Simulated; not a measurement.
Reference: V (Im-3m), r2SCAN, rigid bands (plane waves, PAW, scalar-relativistic); geometry: cell and atoms relaxed with PBEsol.

Space group Im-3m (No. 229); a = b = c = 2.959 Å, α = β = γ = 90.00°

```
atom  site  symmetry       x       y       z
----  ----  --------  ------  ------  ------
V       2a      m-3m  0.0000  0.0000  0.0000
```
(The calculation used a cell of 1 atom; values per cell refer to that cell.)

- density of states at the Fermi level per atom = 1.62 states/eV
- Drude plasma energy = 8.4 eV
- root-mean-square Fermi velocity = 4.7 ×10⁵ m/s

**Question.** Replace V by Nb on the same sites and relax. What happens?

**Answer.** Nb (Im-3m): volume per atom 13.0 to 17.5 Å³; density of states at the Fermi level per atom falls (1.62 states/eV to 1.35 states/eV); Drude plasma energy rises (8.4 eV to 9.5 eV); root-mean-square Fermi velocity rises (4.7 ×10⁵ m/s to 6.7 ×10⁵ m/s).

**Question.** Replace V by W on the same sites and relax. What happens?

**Answer.** W (Im-3m): volume per atom 13.0 to 15.7 Å³; density of states at the Fermi level per atom falls (1.62 states/eV to 0.37 states/eV); Drude plasma energy falls slightly (8.4 eV to 7.7 eV); root-mean-square Fermi velocity rises (4.7 ×10⁵ m/s to 9.7 ×10⁵ m/s).

**Question.** Swap V for Mo, keeping the structure type. How do these values move?

**Answer.** Mo (Im-3m): volume per atom 13.0 to 15.3 Å³; density of states at the Fermi level per atom falls (1.62 states/eV to 0.54 states/eV); Drude plasma energy stays about the same (8.4 eV to 8.9 eV); root-mean-square Fermi velocity rises (4.7 ×10⁵ m/s to 9.3 ×10⁵ m/s).

Moves up to 8 % count as about the same. Metals at this level; values at 300 K, both spins, means over directions. As a rough test of the mesh, the Fermi surface's area from every second k point differs by up to 6 %. Spin-orbit coupling is left out.

Treated as nonmagnetic (a ferromagnetic start lost its moment, other orders weren't tried): V (Im-3m). The missing spin-orbit coupling matters most for W (Im-3m).
